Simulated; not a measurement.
## Pt, alloy series

The parent structure is Pt in the fcc (Cu type) structure (space group Fm-3m, No. 225).

Space group Fm-3m (No. 225); a = 3.9403 Å, b = 3.9403 Å, c = 3.9403 Å, α = 90.00°, β = 90.00°, γ = 90.00°

```json
[
 {"atom": "Pt", "site": "4a", "symmetry": "m-3m", "x": "0.0000", "y": "0.0000", "z": "0.0000"}
]
```
(The calculation used a cell of 1 atom; values per cell refer to that cell.)

The other end (x = 1) is Ir in the fcc (Cu type) structure (space group Fm-3m, No. 225): 14.20 Å³/atom, gap zero.

Ir replaces a fraction x of Pt; each row is one arrangement (x, atoms in the cell, starting space group or random), fully relaxed.

Calculations: unnamed code, r2SCAN, PAW, cutoff 500 eV, no spin-orbit coupling.

Notes on the quantities. mixing energy: to 0.01 eV only: unlike meshes or grids.

| variant | mixing energy | shortest interatomic distance |
|---|---|---|
| base | – | 5.265 bohr |
| x(Ir) = 0.25, 4 atoms, Pm-3m | +0.09 eV/atom | 5.233 bohr |
| x(Ir) = 0.333, 3 atoms, I4/mmm | +0.08 eV/atom | 5.163 bohr |
| x(Ir) = 0.333, 3 atoms, Immm | +0.10 eV/atom | 5.158 bohr |
| x(Ir) = 0.5, 2 atoms, R-3m | +0.09 eV/atom | 5.179 bohr |
| x(Ir) = 0.5, 4 atoms, C2/m | +0.07 eV/atom | 5.035 bohr |
| x(Ir) = 0.5, 4 atoms, Pmmn | +0.05 eV/atom | 5.076 bohr |
| x(Ir) = 0.75, 4 atoms, Cmmm | +0.08 eV/atom | 5.155 bohr |

These are small ordered cells, not random alloys; other orderings at the same x differ. Stability against distortions was not tested. All final runs are without spin polarisation. An odd electron count without spin: IrPt3, IrPt2, IrPt and Ir3Pt. IrPt2 has a high density of states at the Fermi level and may be magnetic at this level.
